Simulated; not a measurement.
Consider ZrO₂ (space group P4_2/nmc, No. 137; a = 3.584 Å, c = 5.177 Å).

All numbers come from plane-wave PAW DFT at the PBEsol level (unnamed code 420 eV), spin-orbit coupling left out.

One change was made to it. Results:

The width of the top valence band increases by 0.64 eV (0.92 eV → 1.56 eV); the band gap drops by 0.27 eV, from 4.00 eV to 3.73 eV; the smallest direct gap falls by 0.31 eV to 3.81 eV; the shortest interatomic distance rises by 0.005 Å, from 2.074 Å to 2.079 Å.

Question: Which change produced these results?
(A) pressure 30 GPa
(B) pressure −1 GPa
(C) pressure 15 GPa
(D) pressure 2.1 GPa
(E) pressure 9 GPa

Answer: A, pressure 30 GPa. For comparison, the band gap in the other runs: pressure 9 GPa gives 3.97 eV; pressure 2.1 GPa gives 4.00 eV; pressure −1 GPa gives 3.99 eV; pressure 15 GPa gives 3.94 eV.

Load acts through the strain it causes; cell and atoms are relaxed under it. Stability against distortions was not tested. No other phases were tried under pressure. This is not the structure that ZrO2 has at room temperature and ambient pressure.
